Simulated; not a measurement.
Start from ZrSi2 (space group Cmcm, No. 63; a = 3.6887 Å, b = 14.8584 Å, c = 3.6668 Å).

All numbers come from r2SCAN/PAW, scalar-relativistic without spin-orbit coupling.

Base values:

| Item | Result |
|---|---|
| Shortest interatomic distance | 2.393 Å |
| Largest site moment | 0.00 μB |
| Magnetic state | not spin-polarised |
| Density | 4.87 g/cm³ |

It is then changed as follows: every Si is replaced by Mn; the structure is relaxed again.

**Question.** What does the calculation give for the shortest interatomic distance, largest site moment, magnetic state and density after the change?

**Answer.** The shortest interatomic distance increases by 0.4416 Å (2.393 Å → 2.834 Å); the largest site moment goes from zero to 3.64 μB; the magnetic state goes from not spin-polarised to ferrimagnetic (the Mn moments are parallel, with smaller opposite moments on Zr); the density grows by 1.545 g/cm³, from 4.87 g/cm³ to 6.42 g/cm³.

Other magnetic orders, which the real material may have, were not ruled out. Whether these cells are dynamically stable was not tested. ZrMn2 in this structure is a hypothetical phase; the real compound is a hexagonal Laves phase (C14). Spin-polarised in the final run: ZrMn2; the other runs are not. ZrMn2 changed shape or symmetry markedly on relaxing and may have left the parent's structure type.
